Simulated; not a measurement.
## Worked example: self-consistent single point of ZnS (P3m1, 4 atoms in the cell) in the unnamed code

Level of theory: PBEsol, default PAW files made with PBE (plane waves; the unnamed code).

Input as run:

Unnamed-code input:
```yaml
crystal:
  lattice:
    - [1.90045000, -3.29167600, 0.00000000]
    - [1.90045000, 3.29167600, 0.00000000]
    - [0.00000000, 0.00000000, 6.22870000]
  atoms:
    - { symbol: Zn, position: [0.66666700, 0.33333300, 0.50802700] }
    - { symbol: Zn, position: [0.33333300, 0.66666700, 0.00000000] }
    - { symbol: S, position: [0.66666700, 0.33333300, 0.87500000] }
    - { symbol: S, position: [0.33333300, 0.66666700, 0.37500000] }
basis:
  ecutwfc: 420.0 eV
kpoints:
  mp_grid: { grid: [8, 8, 4] }
hamiltonian:
  xc: pbesol
  pseudopotentials: { kind: paw }
scf:
  occupations: { method: fermi_dirac, width: 0.02 eV }
output:
  forces: true
  eigenvalues: true
  stress: true
```

Log, with long lists cut:

```
WARN the atoms were moved onto the symmetric positions of the space group found under crystal.symmetry.tolerance 1.0e-5 (fractional …
WARN dft: RAYON_NUM_THREADS=1 ignored (pool sized by the plan → 1); use --threads N
Pseudopotentials: kind: paw
Pseudopotential: Zn, paw, valence charge 12
Pseudopotential: S, paw, valence charge 6
Crystal: 4 atoms, lattice volume = 77.929 Å³
Basis set: ecut = 420 eV, 1521 PW (Γ), exchange–correlation on 54×54×90 points (8 copies of the dense FFT grid, shifted against one another)
Bands: 22, of which v1, the nominal top of the filled ones, is band 18 counted from 1 (17 counted from 0)
Symmetry: 6 space group operations
Space group: P3m1 (ITA 156), of the structure as read, at distance tolerance 4.3e-5 Å
k-points: 35 of 256 (time reversal used)
PAW frozen core: Zn, regenerated for the run's functional, and the local potential with it
PAW frozen core: S, regenerated for the run's functional, and the local potential with it
Initial density: superposition of atomic densities (neutral atoms: chi_scale 0, normalization atom), corrected by the library's trained network
Initial wavefunctions: pseudopotential atomic-orbital guess
Eigensolver: davidson
Functional: x = pbesol(κ = 0.804, μ = 0.12345679012345678), c = pbesol(β = 0.046)
SCF iter   1: F=—  HF=-8334.865749 eV  |F-HF|=—  |Δ(HF+E_count)|=         —  Δρ=5.37e-3  dr2=2.60e-2  ethr=1.77e-3  ⟨swp⟩=6.3  Hψ=3825  notcnv=0
all-band conjugate gradients solve this SCF's bands
preconditioner: auto → Resta (q_TF=auto, 2.399 Å⁻¹)
SCF iter   2: F=—  HF=-8334.859254 eV  |F-HF|=—  |Δ(HF+E_count)|=   6.49e-3  Δρ=2.02e-3  dr2=5.45e-3  ethr=7.23e-5  ⟨swp⟩=2.9  Hψ=1788  notcnv=0
SCF iter   3: F=—  HF=-8334.858255 eV  |F-HF|=—  |Δ(HF+E_count)|=   1.00e-3  Δρ=1.51e-3  dr2=1.20e-3  ethr=1.51e-5  ⟨swp⟩=2.0  Hψ=1485  notcnv=0
SCF iter   4: F=—  HF=-8334.857779 eV  |F-HF|=—  |Δ(HF+E_count)|=   4.76e-4  Δρ=3.88e-4  dr2=1.20e-4  ethr=3.33e-6  ⟨swp⟩=2.0  Hψ=1359  notcnv=0
SCF iter   5: F=—  HF=-8334.857834 eV  |F-HF|=—  |Δ(HF+E_count)|=   5.56e-5  Δρ=8.47e-5  dr2=8.81e-6  ethr=3.32e-7  ⟨swp⟩=3.0  Hψ=1459  notcnv=0
SCF iter   6: F=—  HF=-8334.857798 eV  |F-HF|=—  |Δ(HF+E_count)|=   3.66e-5  Δρ=3.96e-5  dr2=1.04e-6  ethr=2.45e-8  ⟨swp⟩=2.0  Hψ=1400  notcnv=0
SCF iter   7: F=—  HF=-8334.857799 eV  |F-HF|=—  |Δ(HF+E_count)|=   1.20e-6  Δρ=2.25e-5  dr2=2.51e-7  ethr=2.90e-9  ⟨swp⟩=2.0  Hψ=1356  notcnv=0
SCF iter   8: F=-8334.857799 eV  HF=-8334.857799 eV  |F-HF|=2.66e-8  |Δ(HF+E_count)|=   9.57e-8  Δρ=7.81e-6  dr2=4.08e-8  ethr=2.78e-10  ⟨swp⟩=5.3  Hψ=3347  notcnv=0
SCF 1 converged in 8 iterations: F = -8334.857799 eV  dr2 = 4.08e-8
SCF converged after 8 iterations
Free energy (F): -8334.857799 eV
Harris-Foulkes:  -8334.857799 eV  (|F-HF|=2.66e-8)
Internal energy: -8334.857799 eV  (E = F + TS)
E sigma→0 (E₀):  -8334.857799 eV
Fermi energy:    6.929587 eV
--- Per-component energies (eV) ---
  E_band       = 9.657443
  E_kinetic    = 476.613317
  E_local      = -4073.813248  (includes V_loc(G=0)·N_el)
  E_nonlocal   = 1288.019286
  E_hartree    = 1700.760284
  E_xc         = -463.836077
  E_vxc        = -280.120436  (∫ρ·V_xc dr)
  E_paw        = -4750.437207  (= ΣΔE_a)
  E_vpaw       = -802.567218  (= ΣTr[D̂ρ^β])
  E_aug_tail   = -0.000735  (compensation charges beyond the density's cutoff)
  E_ewald      = -2513.882027
  E_core_change = 1.718608  (= ΣΔE_core)
  E_smearing   = -0.000000  (= −TS)
  E_closure    = 0.000000  (closes the sum)
  Σ components = -8334.857799   (vs F -8334.857799, Δ=0.00e0)
--- Forces (eV/Å), atoms counted from 1 ---
  atom   1  Zn    -0.00000000     0.00000000    -0.39510519
  atom   2  Zn    -0.00000000    -0.00000000     0.10694304
  atom   3  S      0.00000000     0.00000000     0.20909233
  atom   4  S      0.00000000    -0.00000000     0.07908212
  max |Σ_I F_I| component: 1.23e-5 eV/Å
--- Stress (GPa, compression-positive) ---
       -1.345668       0.000000       0.000000
        0.000000      -1.345668       0.000000
       -0.000000      -0.000000      -0.269739
  P = ⅓ Tr σ = -0.9870 GPa (-9.870 kbar)
  The stress holds the Pulay correction. Without it, at fixed plane waves, as pw.x and ABINIT print it: P = -1.0492 GPa
--- Band table (eV; the first three rows and the last of 35) ---
  k-point 0: bands = ["-7.4127", "-6.4046", "-0.5904", "-0.5720", "-0.5720", "-0.4202", "-0.4202", "-0.1122", "-0.1122", "-0.0060", "-0.0060", "0.1332", "0.3501", "4.9311", "4.9311", "5.7658", "5.8839", "5.8839", "7.9613", "8.8926", "12.0479", "12.0479"]
  k-point 1: bands = ["-7.2941", "-6.5689", "-0.6025", "-0.5687", "-0.5687", "-0.4325", "-0.4325", "-0.3612", "-0.1002", "-0.1002", "-0.0111", "-0.0111", "1.3642", "4.6355", "5.0554", "5.0554", "5.7363", "5.7363", "8.8601", "9.0648", "12.0235", "12.1438"]
  k-point 2: bands = ["-7.0639", "-6.8436", "-0.6067", "-0.5644", "-0.5644", "-0.5386", "-0.4454", "-0.4454", "-0.0861", "-0.0861", "-0.0184", "-0.0184", "2.8465", "2.9759", "5.3076", "5.3076", "5.4611", "5.4611", "9.2619", "9.4259", "12.4474", "12.4474"]
  k-point 34: bands = ["-6.3007", "-6.0783", "-0.5033", "-0.4416", "-0.4204", "-0.3402", "-0.2246", "-0.1835", "-0.1099", "-0.0375", "0.2462", "0.2739", "0.9891", "1.0963", "2.8388", "3.0186", "4.4011", "4.4826", "10.1177", "10.2328", "12.0104", "12.0615"]
```

The run converged in 8 iterations.

The starting cell has typed, rounded lattice constants, without a prior relaxation at this level. Its lattice was rescaled by up to half a per cent. One atom was moved a little off its site on purpose. The unnamed code's pressure includes its estimate of the finite-basis (Pulay) stress.
